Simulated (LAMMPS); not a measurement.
Segregation of Au to boundaries in Cu (fcc) at 0 K.

Level of theory: classical force field (static), pair style eam, the elements' _u3.eam files (universal-3 set of Foiles, Baskes and Daw), run in LAMMPS.

```tsv
boundary	strongest binding	binding sites	boundary energy
Σ17 symmetric tilt [001] (410)	___	40 %	0.899 J/m²
Σ17 symmetric tilt [1-10] (223)	___	33 %	___
Σ3 symmetric tilt [1-10] (112)	-0.19 eV	53 %	0.558 J/m²
Σ37 symmetric tilt [001] (610)	-0.66 eV	50 %	0.814 J/m²
Σ39 symmetric tilt [111] (5-72)	-0.49 eV	70 %	0.867 J/m²
symmetric tilt [11-2] (5-12)	-0.35 eV	53 %	0.721 J/m²
Σ51 symmetric tilt [1-10] (772)	-0.35 eV	47 %	0.810 J/m²
Σ65 symmetric tilt [001] (810)	-0.67 eV	47 %	0.731 J/m²
Σ89 symmetric tilt [001] (850)	-0.49 eV	53 %	___
```

**Question.** Fill in the missing entries.

**Answer.** 
- Σ17 symmetric tilt [1-10] (223), boundary energy: 0.583 J/m²
- Σ17 symmetric tilt [001] (410), strongest binding: -0.63 eV
- Σ17 symmetric tilt [1-10] (223), strongest binding: -0.22 eV
- Σ89 symmetric tilt [001] (850), boundary energy: 0.822 J/m²
